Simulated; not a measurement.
Results of PBEsol (PAW) for CrCl2 (Pnnm, No. 58).

Settings: plane-wave cutoff 520 eV, 10×6×6 k mesh (along the axes of the cell as run), Fermi–Dirac smearing 0.01 eV, spin-polarised with parallel moments, scalar-relativistic PAW data made under PBE.

Response to compression and expansion:

Shape and atoms are relaxed at each volume. At the smallest volume the cell relaxed to a nearly tetragonal, rutile-like shape (b = 5.96 Å, c = 5.97 Å, against 5.91 and 6.26 Å at the next volume), so its pressure doesn't continue the curve of the other rows. At the largest volume, too, the cell is close to tetragonal (b = 6.26 Å, c = 6.30 Å).

```tsv
V (Å³/atom)	P (GPa)	smallest gap on the k mesh (eV)
21.004	0.15	0.000
21.442	0.28	0.003
21.879	0.00	0.146
22.317	-0.26	0.258
22.755	-0.46	0.353
```

Note: the magnetic order was assumed, not searched for or taken from measurement; without U or exact exchange, gaps and moments of open d shells tend to come out too small.
